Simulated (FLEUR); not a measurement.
Worked example: self-consistent single point of MgCdS2 (P4/mmm, 4 atoms in the cell) in FLEUR.

Level of theory: PBEsol, all-electron FLAPW (FLEUR), scalar-relativistic valence with spin-orbit coupling in second variation (FLEUR).

```
MgCdS2
1.0
    3.80768     0.00000     0.00000
    0.00000     3.80768     0.00000
    0.00000     0.00000     5.38570
Mg Cd S
1 1 2
Direct
  0.50000   0.50000   0.50000
  0.00000   0.00000   0.00000
  0.00000   0.00000   0.50000
  0.50000   0.50000   0.00000
```

Reference input (self-consistent single point, DFT, PBEsol, all-electron FLAPW (FLEUR), scalar-relativistic valence): Kmax = 4.2 1/bohr; GmaxXC = 14.7 1/bohr; xcFunctional = PBEs; jspins = 1; l_soc = F; mode = hist; fermiSmearingEnergy = 0.0001 Htr; mesh (inpgen div1-3) = 5 5 3; inpgen gamma flag = false; Gmax = 14.7 1/bohr; numbands = 0; maxIterBroyd = 15. This run's input differs from it in these lines:

```diff
@@ -18,2 +18,3 @@
 &kpt div1=5 div2=5 div3=3 /
+&soc 0.0 0.0 /
 &end /
@@ -31,5 +32,5 @@
       <magnetism jspins="1"/>
-      <soc l_soc="F" theta="0.0" phi="0.0" spav="F"/>
+      <soc l_soc="T" theta="0.0" phi="0.0" spav="F"/>
       <expertModes spex="0" secvar="F"/>
-      <geometryOptimization l_f="T" forcealpha="1.0" forcemix="BFGS" epsdisp="0.00001" epsforce="0.00001"/>
+      <geometryOptimization l_f="F" forcealpha="1.0" forcemix="BFGS" epsdisp="0.00001" epsforce="0.00001"/>
       <ldaU l_linMix="F" mixParam="0.05" spinf="1.0"/>
```

The program printed (abridged):

```
 Iteration:     1   Distance:       7.73320018 me/bohr^3
 Iteration:     2   Distance:       6.90439552 me/bohr^3
 Iteration:     3   Distance:       3.35627736 me/bohr^3
 Iteration:     4   Distance:       1.52824681 me/bohr^3
 Iteration:     5   Distance:       1.07773321 me/bohr^3
   [... 10 lines left out ...]
 Iteration:    16   Distance:       0.00006847 me/bohr^3
 Iteration:    17   Distance:       0.00003330 me/bohr^3
 Iteration:    18   Distance:       0.00001010 me/bohr^3
 Iteration:    19   Distance:       0.00000240 me/bohr^3
 Run finished successfully
 Stop message:
   all done

[file out, last iteration]
             iter=     19
[...]
          total density-effective poten   -1.0769671350E+04
          total charge density-energy d   -2.1819605917E+02
 Updated energy parameters for spin:           1
[...]
 fermi energy and band-weighting factors:
   [... 13 lines left out ...]

[...]
FERMIE:
          first approx. to ef    (T=0)  :   0.196320 htr   (energy of the highest occ. eigenvalue)
          number of occ. states  (T=0)  :        560
          first approx. to seigv (T=0)  : -52.368329 htr
          sum of weights of occ. states :  40.000000
          sum of semicore charge        :   0.000000 e
FERHIS:  Fermi-Energy by histogram:
          bandgap                     :   0.026836 htr
   [... lines left out ...]
          charge neutrality (T=0)     :   0.000000    (zero if the highest occ. eigenvalue is "entirely" occupied)
 Direct bandgap for spin            1 :    4.5610974158021594E-002  Htr
 ---->    free energy=                     -6590.6204097283 htr
   [... lines left out ...]
 TOTAL FORCE FOR ATOM TYPE=  4  X=  3.598   Y=  3.598   Z=  0.000
                       FX_TOT= 0.000000 FY_TOT= 0.000000 FZ_TOT= 0.000000
No new postions, force convergence required= 0.00001; max force distance= 0.00000
---->    distance of charge densities for spin  1                 it=   19:     0.000002 me/bohr**3
GENERALIZED ANDERSON MIXING: alpha=   0.05000 History-length=4
     ******* it= 19  is completed********
```

The run converged in 19 iterations. Against the reference run the gap on the mesh hardly changes (0.733 to 0.730 eV).

The starting cell comes from a database of computed structures (which also holds hypothetical and non-ambient phases and stackings), without a prior relaxation at this level. Values depend on the basis (sphere radii, cutoffs, local orbitals), which need not be converged.

Cost on one core of a shared machine: roughly 2 min.
